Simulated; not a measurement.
Effect of uniaxial strain ε_zz = −1.50 % on BP

Consider BP in the zinc blende structure (space group F-43m, No. 216; a = 4.520 Å). Axes: x, y, z lie along the cube axes.

Modification: the cell is compressed by 1.50 % along z with no lateral relaxation; the atoms relax in the strained cell.

Method: PBEsol, without spin-orbit coupling. Γ-centred 13×13×13 mesh, Fermi–Dirac width 0.05 eV.

```json
[
 {"quantity": "volume per atom", "base": "11.54 Å³", "changed": "11.37 Å³", "shift": "-0.17 Å³"},
 {"quantity": "space group", "base": "F-43m (No. 216)", "changed": "I-4m2 (No. 119)", "shift": "–"},
 {"quantity": "shortest interatomic distance", "base": "1.957 Å", "changed": "1.948 Å", "shift": "-0.0097 Å"},
 {"quantity": "energy relative to the base (free energy F)", "base": "0 meV/atom", "changed": "+2.8 meV/atom", "shift": "+2.8 meV/atom"},
 {"quantity": "pressure (mean of the normal stresses, compression positive)", "base": "-0.1 kbar", "changed": "26.2 kbar", "shift": "+26.3 kbar"},
 {"quantity": "band gap", "base": "1.11 eV", "changed": "0.86 eV", "shift": "-0.25 eV"},
 {"quantity": "gap character", "base": "–", "changed": "indirect, Γ → Γ–M (84 % along)", "shift": "–"},
 {"quantity": "smallest direct gap", "base": "3.38 eV", "changed": "3.25 eV", "shift": "-0.13 eV"},
 {"quantity": "electron mass", "base": "1.3 mₑ along k, 0.22 mₑ across (off the special points)", "changed": "1.3 mₑ along k, 0.22 mₑ across (off the special points)", "shift": "–"},
 {"quantity": "hole mass", "base": "–", "changed": "0.31 mₑ along z, 0.22 mₑ across (at Γ)", "shift": "–"},
 {"quantity": "valence-band top at Γ (three highest levels, from the VBM)", "base": "0.00, 0.00, 0.00 eV", "changed": "0.00, -0.15, -0.15 eV", "shift": "–"},
 {"quantity": "stress (xx, yy, zz, yz, xz, xy; compression positive)", "base": "–", "changed": "(1.30, 1.30, 5.27, 0.00, 0.00, 0.00) GPa", "shift": "–"}
]
```

Final structure:

```xyz
2
Lattice="0.0000 2.2601 2.2262 2.2601 0.0000 2.2262 2.2601 2.2601 0.0000" Properties=species:S:1:pos:R:3 pbc="T T T"
B      0.0000     0.0000     0.0000
P      1.1300     1.1300     1.1131
```

Effective masses come from finite differences of ±0.01 Å⁻¹. Along k means along the line from Γ to the band edge. Whether these cells are dynamically stable was not tested. k-point labels follow each cell's own Brillouin zone.
